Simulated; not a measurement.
ZnO (Cmc2_1), PBE with spin-orbit coupling, rigid bands: Condition of this run: uniaxial stress along a of 4.4 GPa (compression positive) (the target of the relaxation). band gap 0.73 eV, N_c = 1.56e18 cm⁻³ and N_v = 5.33e19 cm⁻³ at 300 K, conductivity masses along y (a = (3.11, 0.00, 0.00) Å; b = (-1.56, 2.84, 0.00) Å; c = (0.00, 0.00, 5.26) Å) of 0.173 mₑ (electrons) and 2.77 mₑ (holes). Take k_BT = 0.02585 eV.

What built-in voltage has an abrupt junction with N_A = 1e16 and N_D = 1e17 cm⁻³, all dopants ionised?

V_bi = E_g/e − (k_BT/e) ln(N_c N_v/(N_A N_D)) = 0.73 − 0.02585 × 11.33 = 0.44 V. It follows the computed gap one for one.

What thermal injection velocity √(2k_BT/πm) limits a ballistic channel along the direction named?

1.29e7 cm/s for electrons and 3.23e6 cm/s for holes, a ratio of √(m_h/m_e) = 4.00, for dilute carriers.

Find the intrinsic carrier density and the intrinsic Fermi level.

n_i = √(N_c N_v) exp(−E_g/2k_BT) = 9.12e18 × exp(−14.12) = 6.7e12 cm⁻³. The level lies (k_BT/2) ln(N_v/N_c) = 46 meV from mid-gap (positive towards the conduction band). Each 0.1 eV added to the gap lowers n_i by a factor of 6.9.

Rigid, parabolic bands with the computed gap; masses take one relaxation time for all states. Geometry: cell and atoms relaxed with PBEsol.
